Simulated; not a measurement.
## zinc-blende BN: the defect Be on the B site + O on the N site

Method: PBE, PAW (plane waves to 420 eV). A supercell of 64 sites (2×2×2 repeats of a cell of 8 atoms) was used; the energies come from a 2×2×2 shifted sampling of its zone. Sites at the start: the B site; N 1.57 Å away. Finite-size correction: monopole term and site-potential alignment. Dielectric constants: PBE linear response of the host. Host gap at this level: 4.46 eV. A cell of this size leaves errors of a few tenths of an eV. Levels are measured in PBE's own, too narrow, gap. Spin–orbit coupling is left out. Each state is the lowest found from its start.

The name describes the start; the neighbours show where the atoms ended.

Charges with a result: +1, 0. Others weren't obtained, and one of them could lie lower, also by skipping a charge.

| charge | moment (μB) | largest move off a lattice site (Å) | neighbours of the last O atom of the defect at the end (Å) | image correction with alignment (eV) |
|---|---|---|---|---|
| +1* | fractional | 0.09 | B 1.60, B 1.60, B 1.61, Be 1.68 | – |
| 0 | not spin-polarised | 0.09 | B 1.60, B 1.60, B 1.60, Be 1.70 | 0.00 |

* At this level the carrier isn't localised at the defect: at charge +1 holes occupy the valence band. Such a state is shallow or no state of the defect, and this cell gives it no level.

Starting moments that weren't kept: charge +1 began with 1 μB and ended with 0.4.

All states together cost roughly 22 core-minutes.
